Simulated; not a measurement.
We consider LiGaO2 (R-3m, No. 166, 4 atoms in the cell; start mp-8002; another space group than a measured phase of this formula), described by PBE-D4 (PAW).

Run with plane-wave cutoff 500 eV, 16×16×16 k mesh, gaussian smearing 0.02 eV, scalar-relativistic PAW data made under PBE.

Cell (relaxed at this level):

```cif
data_GaLiO2
_chemical_formula_sum 'Li1 Ga1 O2'
_space_group_name_H-M_alt 'P 1'
_space_group_IT_number 1
_cell_length_a 5.08546
_cell_length_b 5.08546
_cell_length_c 5.08546
_cell_angle_alpha 33.411
_cell_angle_beta 33.411
_cell_angle_gamma 33.411
loop_
_space_group_symop_operation_xyz
  'x, y, z'
loop_
_atom_site_label
_atom_site_type_symbol
_atom_site_fract_x
_atom_site_fract_y
_atom_site_fract_z
_atom_site_occupancy
Li1 Li 0.00000 0.00000 0.00000 1
Ga1 Ga 0.50000 0.50000 0.50000 1
O1 O 0.75719 0.75719 0.75719 1
O2 O 0.24281 0.24281 0.24281 1
```

What does this level give for the band gap?


band gap: 3.97 eV (on the SCF k mesh)

Note: the relaxation could not lower the start's symmetry, so the cell can be a saddle point above a distorted one.

Spin–orbit coupling is not included.

Computed values are for the static lattice.

Cost on a shared machine: roughly 70 core-seconds.

A start named mp-… is a Materials Project structure, which need not be a measured phase.
